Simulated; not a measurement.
Start from Be₂C (space group Fm-3m, No. 225; a = 4.328 Å). Axes: x, y, z lie along the cube axes.

The values are results of PBE/PAW, no SOC, not measurements.

Base values:

| Quantity | Value |
|---|---|
| Electron mass | 0.69 mₑ along k, 0.23 mₑ across (at X) |
| Volume per atom | 6.76 Å³ |
| Pressure | -0.01 GPa |

The change: biaxial strain −2.50 %, plane normal [001], relaxed out of plane (Cartesian); in-plane vectors clamped, the third vector and the atoms free.

### Question
How does this affect the electron mass?

### Answer
The electron mass changes from 0.69 mₑ along k, 0.23 mₑ across (at X) to 0.68 mₑ along k, 0.23 mₑ across (at X).

### Question
How does this affect the volume per atom?

### Answer
The volume per atom falls by 0.32 Å³ to 6.44 Å³.

### Question
How does this affect the pressure?

### Answer
The pressure (mean of the normal stresses, compression positive) goes up by 10.79 GPa (-0.01 GPa → 10.78 GPa).

The levels and masses belong to the bands next to the band gap. Masses are band curvatures over ±0.01 Å⁻¹ around the edge. Along k means along the line from Γ to the band edge. Stability against distortions was not tested.
